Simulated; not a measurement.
I on the 1x1 (110) surface of bcc W, one in a 1x1 cell, energies for each (7.2 Å²). This is a very crowded layer, with I atoms only 2.8 Å from each other, so the energies include strong interactions within the layer and don't tell how a lone I atom binds to W. Energies are against ½ I2(g), without zero-point or thermal terms; each row is named by its start.

Computed with PBE (plane waves to 420 eV, PAW).

Model: slab of 4 W atoms, 6.6 Å thick at the start under the adsorbate (thin: gaps and levels are the slab's own), 12x12x1 mesh, Fermi-Dirac 0.1 eV, dipole correction, 2 atoms held, the rest relaxed; each run with such symmetry as its start has; no spin, no spin-orbit, no U, no dispersion correction.

A negative adsorption energy means that the adsorbate is more stable on the surface than in its reference. Starts that drift may end in the same place. Heights count from the host atoms within 0.3 Å of the top one.

```json
[
 {"starting site": "top W", "E_ads (eV)": "1.03", "height (Å)": "2.90", "nearest host atom (Å)": "W 2.90", "bonded to": "W", "Δ work function (eV)": "-1.83", "lateral drift (Å)": "0.0"},
 {"starting site": "hollow W-W-W", "E_ads (eV)": "1.03", "height (Å)": "2.90", "nearest host atom (Å)": "W 2.90", "bonded to": "W", "Δ work function (eV)": "-1.83", "lateral drift (Å)": "1.7"},
 {"starting site": "bridge W-W (span 2.8 Å) (the adsorbate is not bonded to the surface)", "E_ads (eV)": "1.21", "height (Å)": "4.19", "nearest host atom (Å)": "W 4.41", "bonded to": "none within bonding distance", "Δ work function (eV)": "-1.29", "lateral drift (Å)": "0.0"},
 {"starting site": "bridge W-W (span 3.2 Å) (the adsorbate is not bonded to the surface)", "E_ads (eV)": "1.22", "height (Å)": "4.43", "nearest host atom (Å)": "W 4.71", "bonded to": "none within bonding distance", "Δ work function (eV)": "-1.32", "lateral drift (Å)": "0.0"}
]
```
